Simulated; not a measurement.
## TaSi₂ (model structure, started from the MoSi2 type, I4/mmm, No. 139, 3 atoms in the cell): properties by level of theory

```csv
level (code),equilibrium lattice constant a (Å),c axis length (Å),enthalpy of formation (eV/atom)
PBE,…,…,-0.408
PBEsol,…,8.156,-0.510
PBE-D3(BJ),3.242,8.143,-0.529
```

Question: Some entries are withheld; supply them.

Answer: 
- PBE, equilibrium lattice constant a (Å): 3.283
- PBE, c axis length (Å): 8.213
- PBEsol, equilibrium lattice constant a (Å): 3.254

The program's density-functional and Hartree–Fock values are scalar-relativistic unless marked +SOC, with PAW data made under PBE.

The computed numbers hold no vibrational or temperature effects.

A model structure was made by putting elements into a prototype or built by hand; it is no filed structure, need not be a known phase, and can be a saddle point held by its symmetry.
